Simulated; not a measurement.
Band offsets of CdS less MgSe at a (001) junction, both in the zinc blende type (MgSe and CdS held in this type, which need not be the stable form) on the lattice of MgSe, left-cation interfaces, from a 6/6 superlattice relaxed at PBE. Every level ran on that geometry; hybrids on coarser meshes.

Values marked by level come from PBE (plane waves to 420 eV, PAW); HSE06 (plane waves to 420 eV, PAW). Geometries and values that name no level are of the first. Scalar-relativistic, without spin–orbit coupling; PBE gaps are too small against experiment. Its k-point mesh 6×6×1, Fermi–Dirac width 0.01 eV. HSE06 ran on meshes of its own (5×5×4, 4×4×1); its edges and gaps are taken over the mesh and over extra points off it, mostly where PBE has its edges.

```json
[
 {"level": "PBE", "valence offset (eV)": "+0.28", "conduction offset (eV)": "–", "alignment": "–"},
 {"level": "HSE06 edges, PBE line-up", "valence offset (eV)": "___", "conduction offset (eV)": "___", "alignment": "___"},
 {"level": "HSE06", "valence offset (eV)": "___", "conduction offset (eV)": "___", "alignment": "–"}
]
```

Problem. What belongs in the gaps?

Solution. 
- HSE06 edges, PBE line-up, valence offset (eV): +0.29
- HSE06 edges, PBE line-up, conduction offset (eV): -1.24
- HSE06 edges, PBE line-up, alignment: type I
- HSE06, valence offset (eV): +0.24
- HSE06, conduction offset (eV): -1.29

Against the last row, PBE's valence offset differs by +0.04 eV (PBE less that row).
